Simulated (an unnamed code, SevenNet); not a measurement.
## Bulk modulus B0 of antifluorite K2O at several levels of theory

No measured value is used here.

```json
[
 {"level (code)": "SevenNet-l3i5", "value (GPa)": "24.8", "cell (Å³/atom)": "22.71"},
 {"level (code)": "LDA (unnamed code)", "value (GPa)": "38.0", "cell (Å³/atom)": "19.69"},
 {"level (code)": "PBE (unnamed code)", "value (GPa)": "27.0", "cell (Å³/atom)": "22.65"},
 {"level (code)": "PBEsol (unnamed code)", "value (GPa)": "30.9", "cell (Å³/atom)": "21.19"},
 {"level (code)": "r²SCAN (unnamed code)", "value (GPa)": "32.4", "cell (Å³/atom)": "21.48"},
 {"level (code)": "HSE06 (unnamed code)", "value (GPa)": "31.1", "cell (Å³/atom)": "21.80"},
 {"level (code)": "PBE0 (unnamed code)", "value (GPa)": "31.3", "cell (Å³/atom)": "21.76"}
]
```

Each level is taken at its own relaxed cell. Cutoffs and k meshes differ between the levels. The unnamed code's density-functional and Hartree–Fock values are scalar-relativistic unless marked +SOC, with PAW data made under PBE.

Machine-learned potentials (SevenNet-l3i5) are trained on DFT data: a solid inside that data is no test of them.

The unnamed code is a program for electronic structure.
